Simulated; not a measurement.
**The (113) surface of silicon (in the relaxation 1 B–Si bonds formed), 1 pair of surface atoms bonded, B on one of 4 surface atoms (three bonds, no cap there), H on every dangling bond elsewhere (bottom of the slab: built like the top, H on every dangling bond, free)**

All values below come from PBE (plane waves to 420 eV, PAW).

Set-up: 43 atoms, 16.3 Å thick at the start with caps and adatoms; mesh 4x5x1; 0.025 eV smearing; dipole correction on; 4 atoms held, the rest relaxed; no symmetry held; no spin, no spin-orbit, no U. It is one candidate, not shown to be the stable structure of the face.

- gap of the slab on its k-mesh = 0.58 eV
- highest filled level below the top vacuum level = 4.87 eV
- energy released by relaxation = 2.87 eV
- cost = about 15 core-minutes (a rough figure)
